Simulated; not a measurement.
Migration barriers of dopant-vacancy pairs in covalent semiconductors: PBE bands (plane waves to 420 eV, PAW, climbing-image NEB) beside r2SCAN single points (500 eV) at the PBE geometries. Forward barriers of single hops, each from the starting site of its own row, static nuclei, no finite-size correction. The rows are a random draw from the bands that converged and passed our checks of state and shape. Saddle orders were checked for a part of the study's bands only and are not shown. Vacancies start on their lattice site; split forms were not set up. Charge states are imposed.

```tsv
Defect	Route	Hop (Å), direction in the unit cell	End over start, densest mesh run (eV)	Cell and PBE mesh	r2SCAN k-points	PBE (eV)
Ga-vacancy pair (Ga on Si, Si vacant) in silicon, charge +1	Ga changes places with the vacancy (Ga-vacancy distance between ideal sites 2.37 Å throughout)	2.78 along (0.29, -0.29, -0.29)	0.00	64 sites, 2×2×2 shifted	same mesh	0.27
B-vacancy pair (B on Si, Si vacant) in silicon, charge +1	a nearby Si jumps into the vacancy (B-vacancy distance between ideal sites 2.37 → 3.87 Å)	2.86 along (0.25, 0.33, 0.33)	-0.01	64 sites, 2×2×2 shifted	same mesh	1.06
B-vacancy pair (B on Si, Si vacant) in silicon, charge +1	a nearby Si jumps into the vacancy (B-vacancy distance between ideal sites 3.87 → 4.54 Å)	2.58 along (0.28, -0.26, 0.28)	0.12	64 sites, 2×2×2 shifted	same mesh	0.69
B-vacancy pair (B on Si, Si vacant) in silicon, charge +1	a nearby Si jumps into the vacancy (B-vacancy distance between ideal sites 3.87 → 5.96 Å)	2.72 along (-0.27, 0.30, 0.30)	0.23	64 sites, 2×2×2 shifted	same mesh	0.93
B-vacancy pair (B on C, C vacant) in 2H silicon carbide, charge +1	B changes places with the vacancy (B-vacancy distance between ideal sites 3.09 Å throughout)	3.05 along (0.00, -0.99, 0.00)	0.00	72 sites, Γ	same mesh	3.65
B-vacancy pair (B on Si, Si vacant) in silicon, charge +1	B changes places with the vacancy (B-vacancy distance between ideal sites 2.37 Å throughout)	3.47 along (0.37, -0.37, -0.37)	0.00	64 sites, 2×2×2 shifted	same mesh	2.35
```

Task: What does r2SCAN give for each row, and how does it differ from PBE over these rows?

Result: In the order of the rows: 0.51, 1.28, 0.88, 1.12, 4.08, 2.68 eV. Against PBE it lies higher in 6 of 6 rows and lower in 0 (differences over 0.03 eV). The mean difference is +0.27 eV (median +0.23) and the mean size 0.27 eV; the largest, +0.43 eV, is in row 5.
